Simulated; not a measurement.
For BaF₂ (P6₃/mmc, No. 194, 6 atoms in the cell; start mp-8644; a measured phase of this formula has another space group), PBE (PAW) gives:

| Quantity | Result |
|---|---|
| equilibrium lattice constant a | 4.415 Å |
| c axis length | 6.283 Å |
| cohesive energy | 5.16 eV/atom |

### Question
What does r²SCAN+rVV10 (PAW) give for the same quantities?

### Answer

- lattice constant a: 4.389 Å (decreases by 0.6 %)
- lattice parameter c: 5.912 Å (shrinks by 5.9 %)
- cohesive energy: 5.49 eV/atom (rises by 0.33 eV/atom)

Changes are worked out from the printed values.

Unless a cell is named, each level is at its own relaxed cell (PBE 17.67, r²SCAN+rVV10 16.44 Å³/atom).

Caveats: the relaxation could not lower the start's symmetry, so the cell can be a saddle point above a distorted one (PBE, r²SCAN+rVV10). The program's density-functional and Hartree–Fock values are scalar-relativistic unless marked +SOC, with PAW data made under PBE.

A start named mp-… is a Materials Project structure, which need not be a measured phase.
